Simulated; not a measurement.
**Worked sum: formation energy of Li2MgH4 (spinel, Fd-3m) from the elements**

This concerns the formation energy of Li2MgH4 (spinel, Fd-3m) from the elements. Reaction: Mg (hcp) + 2 Li (bcc) + 2 H2 (gas) → Li2MgH4 (spinel). A negative value means that the right-hand side lies lower. The value is per atom of the solid.

Li2MgH4 (spinel, Fd-3m), 14 atoms in the cell; this is a structure built by hand that this text hasn't matched to a measured one. Conventional cell: a = 8.114 Å, b = 8.114 Å, c = 8.114 Å, α = 90.00°, β = 90.00°, γ = 90.00°.

The program with PAW potentials; structures come from PBE relaxations, nuclei static, no net charge. The program runs with its default PAW set. Other levels take these structures. The lattices are those relaxed with PBE, so at other levels the solids can be strained. A dispersion term (D3(BJ), or D4 for r2SCAN) was computed beside these levels and is taken off wherever the name lacks it.

Total energies of the cells in eV, at zero smearing width. They compare only within one column; the weights balance every element.

```tsv
cell	atoms	weight	r2SCAN
Li2MgH4 (spinel)	14	+1	-4805.75010
Mg (hcp)	2	−1	-3852.81142
Li (bcc)	1	−4	-205.13307
H2 (gas)	2	−4	-31.88989
```

r2SCAN: (-4805.75010) − (-3852.81142) − 4 × (-205.13307) − 4 × (-31.88989) = -4.847 eV; dividing by 14 atoms gives -0.35 eV/atom.

What follows from the r2SCAN value: A formula unit of Li2MgH4 has 7 atoms, so it forms with -0.3462 × 7 = -2.423 eV, or -233.8 kJ/mol at 96.485 kJ/mol per eV.
